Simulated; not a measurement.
Data:

```
CELL_PARAMETERS angstrom
      1.25012     0.72176     3.25317
     -1.25012     0.72176     3.25317
      0.00000    -1.44352     3.25317
ATOMIC_POSITIONS crystal
  B  0.66652 0.66652 0.66652
  N  0.33348 0.33348 0.33348
```

No spin polarisation.

All numbers come from r2SCAN+rVV10 (plane waves to 500 eV, PAW, spin-orbit coupling left out). Settings: 15×15×15 k-points, 0.05 eV Fermi–Dirac smearing.

Predict the gap character and band gap.


- Gap character (in this cell's own zone, which can be folded): indirect, H₀–L (23 % along) → F
- Band gap: 4.63 eV

No phonon test of stability was made. The cell was made from BN in the h-BN type structure (space group P6_3/mmc, No. 194; layered, stacked along the Cartesian z axis) by this change: the layers are restacked (one layer a cell, next layer shifted by a/√3 one way, start R3m; a/√3 is a third of the long diagonal of a hexagonal layer's cell, and shifts in brackets are in units of the in-plane vectors) and relaxed.

The program is a quantum-chemistry and plane-wave code.
